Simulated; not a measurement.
Take VBiO4 (space group I4_1/a, No. 88; a = 5.1660 Å, c = 11.7795 Å) as the base.

(Cell as relaxed with PBE.)

Levels (PAW, earlier PAW set): PBE (420 eV, no SOC); r2SCAN (500 eV, no SOC).

Each level relaxes its own structure.

```
base                        PBE      r2SCAN
-------------------  ----------  ----------
volume per atom        13.10 Å³    12.70 Å³
lattice parameter a  9.762 bohr  9.677 bohr
band gap                2.26 eV     2.48 eV
```

The change: full substitution Bi → Te; the structure is relaxed again.

| quantity | PBE | r2SCAN |
|---|---|---|
| lattice parameter a | 9.565 bohr | (withheld) |
| largest site moment | 0.65 μB | (withheld) |
| magnetic state | ferromagnetic | (withheld) |

Problem. What does r2SCAN give?

Solution. 
- lattice parameter a, r2SCAN: 9.486 bohr
- largest site moment, r2SCAN: 0.73 μB
- magnetic state, r2SCAN: ferromagnetic

PBE's lattice parameter a lies 0.079 bohr above r2SCAN's (0.8 %); PBE's largest site moment lies 0.08 μB below r2SCAN's; the two agree on the magnetic state. Neither level is exact; r2SCAN is the comparison here, not a measurement.

The magnetic state is the one reached from the starting moments; the real material's order can differ, and small cells can't hold many antiferromagnetic ones. Spin-orbit coupling, missing from the scalar runs, can matter with Bi and Te. Stability against distortions was not tested. As relaxed here, VTeO4 is a hypothetical phase, not in the database extracts checked. Starting moments died away, wholly or in part, for Bi → Te and the base; another magnetic solution may exist. No Hubbard U is applied, and correlation can decide whether such a compound is a metal. Spin-polarised in the final run: PBE VTeO4 and r2SCAN VTeO4; the other runs are not.
